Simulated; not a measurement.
**A computed series for BAs: point defects**

Base system: a 16-atom supercell of BAs in the zinc blende structure (space group F-43m, No. 216; a = 4.7677 Å) at its relaxed geometry.

One neutral defect a cell, atoms relaxed at fixed cell.

The values are results of an electronic-structure code, PBEsol, PAW, cutoff 420 eV, spin-orbit coupling left out, earlier PAW set, not measurements.

```csv
case,pressure,largest displacement of a host atom from its site in the perfect cell
perfect supercell,0.0 GPa,–
As vacancy,…,…
B interstitial (started 1.95 Å from the nearest host atom),5.3 GPa,0.14 Å
"Ga on a As site, symmetric start",0.6 GPa,0.04 Å
B interstitial (started 2.06 Å from the nearest host atom),8.5 GPa,0.86 Å
"Be on a B site, symmetric start",3.3 GPa,0.04 Å
```

Q: Complete the table.

A: 
- As vacancy, pressure: -1.3 GPa
- As vacancy, largest displacement of a host atom from its site in the perfect cell: 0.15 Å

Other magnetic orders, which the real material may have, were not ruled out. In so small a cell the defect repeats every few ångströms: this is an ordered compound, not a dilute defect. The mesh was chosen for an insulator and is coarse for the gapless cases, among them the As vacancy and both B interstitials, which have an odd number of electrons and kept no moment. Defects with a symmetric start kept the site's symmetry and may sit on a saddle; the others started slightly shaken. Seeded moments were not kept for As vacancy, B interstitial (started 1.95 Å from the nearest host atom), Ga on a As site and B interstitial (started 2.06 Å from the nearest host atom) and more.
